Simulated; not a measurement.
# Input and output of a self-consistent single point for LaS2 (P4/nmm, 6 atoms in the cell) (unnamed code)

Method of the run: PBEsol, PAW files made with PBE (plane waves; the unnamed code).

Input:

Unnamed-code input:
```yaml
crystal:
  lattice:
    - [4.046340, 0.000000, 0.000000]
    - [0.000000, 4.046340, 0.000000]
    - [0.000000, 0.000000, 8.317680]
  atoms:
    - { symbol: La, position_ang: [0.000000, 2.023170, 6.023913] }
    - { symbol: La, position_ang: [2.023170, 0.000000, 2.293767] }
    - { symbol: S, position_ang: [0.000000, 2.023170, 3.027386] }
    - { symbol: S, position_ang: [2.023170, 0.000000, 5.290294] }
    - { symbol: S, position_ang: [0.000000, 0.000000, 0.000000] }
    - { symbol: S, position_ang: [2.023170, 2.023170, 0.000000] }
kpoints:
  mp_grid:
    grid: [7, 7, 4]
hamiltonian:
  xc: pbesol
  pseudopotentials:
    paw: { folder: ./paw }
    kind: paw
scf:
  occupations:
    method: fermi_dirac
    width: 0.1
output:
  forces: true
  eigenvalues: true
  stress: true
```

The program printed (abridged):

```
WARN basis.ecutwfc = 420 eV, the default
WARN dft: RAYON_NUM_THREADS=1 ignored (pool sized by the plan → 1); use --threads N
Pseudopotentials: kind: paw
Pseudopotential: La, paw, valence charge 11
Pseudopotential: S, paw, valence charge 6
Crystal: 6 atoms, lattice volume = 136.184 Å³
Basis set: ecut = 420 eV, 2699 PW (Γ), exchange–correlation on 60×60×120 points (8 copies of the dense FFT grid, shifted against one another)
Bands: 29, of which v1, the nominal top of the filled ones, is band 23 counted from 1 (22 counted from 0)
Symmetry: 16 space group operations
Space group: P4/nmm (ITA 129), of the structure as read, at distance tolerance 5.1e-5 Å
k-points: 30 of 196
PAW frozen core: La, regenerated for the run's functional, and the local potential with it
PAW frozen core: S, regenerated for the run's functional, and the local potential with it
Initial density: superposition of atomic densities (chi_scale 0.1, normalization cell, long waves kept (reshape's long-wave potential 0.20 eV rms))
Initial wavefunctions: pseudopotential atomic-orbital guess
Eigensolver: davidson
Functional: x = pbesol(κ = 0.804, μ = 0.12345679012345678), c = pbesol(β = 0.046)
SCF iter   1: F=—  HF=-15876.892079 eV  |F-HF|=—  |Δ(HF+E_count)|=         —  Δρ=7.12e-2  dr2=2.85e1  ethr=3.10e-3  ⟨swp⟩=6.8  Hψ=15397  notcnv=0
all-band conjugate gradients solve this SCF's bands
automatic band count: the SCF goes on with 35 bands, as 29 were too few: the levels above may hold too much charge
automatic band count: the SCF goes on with 47 bands, as 35 were too few: the levels above may hold too much charge
preconditioner: auto → Kerker (q_TF=auto, 2.277 Å⁻¹)
SCF iter   2: F=—  HF=-15875.049014 eV  |F-HF|=—  |Δ(HF+E_count)|=    1.84e0  Δρ=3.92e-2  dr2=9.95e0  ethr=3.10e-3  ⟨swp⟩=3.0  Hψ=2425  notcnv=0  defer=33
SCF iter   3: F=—  HF=-15873.938063 eV  |F-HF|=—  |Δ(HF+E_count)|=    1.11e0  Δρ=1.77e-2  dr2=1.32e0  ethr=3.10e-3  ⟨swp⟩=3.2  Hψ=2694  notcnv=0  defer=33
SCF iter   4: F=—  HF=-15873.674181 eV  |F-HF|=—  |Δ(HF+E_count)|=   2.64e-1  Δρ=6.66e-3  dr2=2.06e-1  ethr=2.87e-3  ⟨swp⟩=3.0  Hψ=2798  notcnv=0  defer=60
SCF iter   5: F=—  HF=-15873.623497 eV  |F-HF|=—  |Δ(HF+E_count)|=   5.07e-2  Δρ=1.49e-3  dr2=1.60e-2  ethr=4.48e-4  ⟨swp⟩=3.8  Hψ=3016  notcnv=0  defer=60
SCF iter   6: F=—  HF=-15873.620682 eV  |F-HF|=—  |Δ(HF+E_count)|=   2.82e-3  Δρ=5.00e-4  dr2=1.88e-3  ethr=3.48e-5  ⟨swp⟩=1.1  Hψ=1589  notcnv=0  defer=60
SCF iter   7: F=—  HF=-15873.620389 eV  |F-HF|=—  |Δ(HF+E_count)|=   2.93e-4  Δρ=1.56e-4  dr2=4.83e-5  ethr=4.09e-6  ⟨swp⟩=2.1  Hψ=1721  notcnv=0  defer=60
SCF iter   8: F=—  HF=-15873.620375 eV  |F-HF|=—  |Δ(HF+E_count)|=   1.44e-5  Δρ=6.05e-5  dr2=8.14e-6  ethr=1.05e-7  ⟨swp⟩=2.2  Hψ=2016  notcnv=0  defer=60
SCF iter   9: F=—  HF=-15873.620373 eV  |F-HF|=—  |Δ(HF+E_count)|=   1.98e-6  Δρ=1.54e-5  dr2=5.89e-7  ethr=1.77e-8  ⟨swp⟩=2.7  Hψ=2067  notcnv=0  defer=60
SCF iter  10: F=-15873.620373 eV  HF=-15873.620373 eV  |F-HF|=8.14e-9  |Δ(HF+E_count)|=   1.65e-7  Δρ=2.72e-6  dr2=1.39e-8  ethr=2.17e-10  ⟨swp⟩=12.9  Hψ=7881  notcnv=0
SCF 1 converged in 10 iterations: F = -15873.620373 eV  dr2 = 1.39e-8
SCF converged after 10 iterations
Free energy (F): -15873.620373 eV
Harris-Foulkes:  -15873.620373 eV  (|F-HF|=8.14e-9)
Internal energy: -15873.586679 eV  (E = F + TS)
E sigma→0 (E₀):  -15873.603526 eV
Entropy (-TS):   -0.033694 eV (-5.616 meV/atom)
Fermi energy:    9.420632 eV
--- Per-component energies (eV) ---
  E_band       = -40.439545
  E_kinetic    = 789.294180
  E_local      = -917.938746  (includes V_loc(G=0)·N_el)
  E_nonlocal   = 317.397552
  E_hartree    = 290.055135
  E_xc         = -635.796614
  E_vxc        = -619.838629  (∫ρ·V_xc dr)
  E_paw        = -13027.906754  (= ΣΔE_a)
  E_vpaw       = -189.462320  (= ΣTr[D̂ρ^β])
  E_aug_tail   = -0.000002  (compensation charges beyond the density's cutoff)
  E_ewald      = -2689.277300
  E_core_change = 0.585870  (= ΣΔE_core)
  E_smearing   = -0.033694  (= −TS)
  E_closure    = 0.000000  (closes the sum)
  Σ components = -15873.620373   (vs F -15873.620373, Δ=0.00e0)
--- Forces (eV/Å), atoms counted from 1 ---
  atom   1  La     0.00000000     0.00000000     0.04912907
  atom   2  La    -0.00000000     0.00000000    -0.04912907
  atom   3  S     -0.00000000     0.00000000     0.01120326
  atom   4  S      0.00000000     0.00000000    -0.01120326
  atom   5  S      0.00000000     0.00000000     0.00000000
  atom   6  S     -0.00000000     0.00000000    -0.00000000
  max |Σ_I F_I| component: 3.47e-18 eV/Å
--- Stress (GPa, compression-positive) ---
       -3.566438      -0.000000       0.000000
       -0.000000      -3.566438       0.000000
        0.000000       0.000000      -3.405533
  P = ⅓ Tr σ = -3.5128 GPa (-35.128 kbar)
  The stress holds the Pulay correction. Without it, at fixed plane waves, as pw.x and ABINIT print it: P = -3.5276 GPa
--- Band table (eV; the first three rows and the last of 30) ---
  k-point 0: bands = ["-22.6886", "-22.6741", "-7.0772", "-6.4102", "-6.3031", "-6.3031", "-6.2559", "-6.2559", "-4.1651", "-2.3190", "-2.1989", "-1.2258", "5.2530", "5.2610", "5.2610", "6.1236", "7.0419", "7.2787", "7.2787", "8.1122", "8.1122", [...]
  k-point 1: bands = ["-22.6873", "-22.6754", "-7.0068", "-6.5318", "-6.2981", "-6.2981", "-6.2610", "-6.2610", "-4.0166", "-2.4125", "-2.2333", "-1.2257", "5.2714", "5.2714", "5.3290", "6.3173", "7.0164", "7.2408", "7.2408", "8.1427", "8.1427", [...]
  k-point 2: bands = ["-22.6856", "-22.6771", "-6.8698", "-6.7157", "-6.2911", "-6.2911", "-6.2681", "-6.2681", "-3.8505", "-2.5523", "-2.2425", "-1.2256", "5.2820", "5.2820", "5.3752", "6.7044", "6.9922", "7.2047", "7.2047", "7.8201", "8.1717", [...]
  k-point 29: bands = ["-22.6213", "-22.6209", "-6.7897", "-6.7431", "-6.7374", "-6.7033", "-6.4278", "-6.4194", "-2.7770", "-2.6150", "-2.3000", "-2.2731", "3.8761", "4.1074", "5.9877", "6.0077", "6.6644", "6.8214", "7.4669", "7.5525", "7.7125", [...]
```

The run converged in 10 iterations.

The starting cell comes from a database of computed structures (which also holds hypothetical and non-ambient phases and stackings), without a prior relaxation at this level. With a pressure of about -4 GPa the cell is away from its equilibrium volume at this level. The unnamed code's pressure includes its estimate of the finite-basis (Pulay) stress.
